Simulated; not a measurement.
Adsorption energy and surface dipole of H on the unreconstructed (100) surface of rock-salt YN (top plane N + Y), one in a 2x2 cell, started at the site 'hollow N-N-Y-Y' and still at its symmetric centre after relaxation (not shown to be a minimum against sideways shifts, nor the best site), worked from the runs' numbers; total energies count from the potentials' own zero.

All values below come from r2SCAN, at the PBE geometry (plane waves to 500 eV, PAW).

Slab: 33 atoms, 7.3 Å thick at the start under the adsorbate (thin: gaps and levels are the slab's own); k 3x3x1, smearing 0.01 eV, dipole-corrected; single point; on the structure that PBE left; spin-polarised, no spin-orbit, no U, no dispersion correction. Its gap by band count is narrow, 0.07 eV on this mesh, and the smearing reaches across it. The program's check for a lower electronic state was not made.

```
quantity                                             value
-------------------------------------------  -------------
slab with the adsorbate                      -67983.219 eV
clean slab, same cell and mesh               -67968.763 eV
reference, ½ H2(g)                              -15.945 eV
area of the cell                                  48.14 Å²
shift of the top vacuum level on adsorption       0.534 eV
```

**Question.** What is the adsorption energy against this reference?

**Answer.** E(slab + adsorbate) − E(slab) − E(reference) = 1.49 eV, so the adsorbate is less stable in this hollow than in the reference (another site, such as one bonded to a surface N, may bind it more strongly), at a coverage of 2.08 a nm².

**Question.** What dipole does the adsorbate add along the outward normal (Helmholtz relation, ε₀ = 0.005526 e/(V·Å))?

**Answer.** p = −ε₀·A·ΔV = -0.142 e·Å = -0.68 D; its negative end points to the vacuum, which raises the vacuum level.
